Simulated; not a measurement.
Start from CsPbCl3 in the cubic perovskite structure (space group Pm-3m, No. 221; a = 5.619 Å).

Now apply this change: Sr takes the place of Cs on all its sites, then cell and atoms are relaxed.

Levels (PAW, earlier PAW set): PBEsol (420 eV, no SOC); r2SCAN (500 eV, no SOC).

The geometry is relaxed with PBEsol.

PBEsol pressure: 0.0 GPa

### Question
Predict the pressure from r2SCAN.

### Answer
The pressure goes from zero to 1.0 GPa.

Single points use the geometry relaxed with PBEsol. Their cutoffs differ, which shifts pressures a little. Whether these cells are dynamically stable was not tested. As relaxed here, SrPbCl3 is a hypothetical phase, not in the database extracts checked. All final runs are without spin polarisation. An odd electron count without spin: SrPbCl3. Many cubic perovskites are stable only at high temperature; tilts and polar distortions were not tested. This is not the structure that CsPbCl3 has at room temperature and ambient pressure.
